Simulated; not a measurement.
Bader charge (e) of the atoms of the slab's upper half, from the top down, for a constructed model of the (111) surface of fcc Ir, a pseudomorphic layer of Mo in the host's stacking (bottom of the slab: a bare face, its two planes held).

Calculation: PBE (plane waves to 420 eV, PAW).

Model: 7-atom slab, 13.8 Å thick at the start with caps and adatoms (thin: gaps and levels are the slab's own), 16x16x1 mesh, Fermi-Dirac 0.1 eV, dipole correction, 2 atoms held, the rest relaxed; held to the start's symmetry, so lower structures may exist; no spin, no spin-orbit, no U. In PBE it lies 0.08 eV a 1x1 cell over the lowest computed structure of the same composition (a pseudomorphic layer of Mo in the other hollow).

```
atom  depth (Å)  Bader charge (e)
----  ---------  ----------------
Mo7        0.00              0.30
Ir6        2.16             -0.28
Ir5        4.49             -0.04
Ir4        6.72              0.01
```
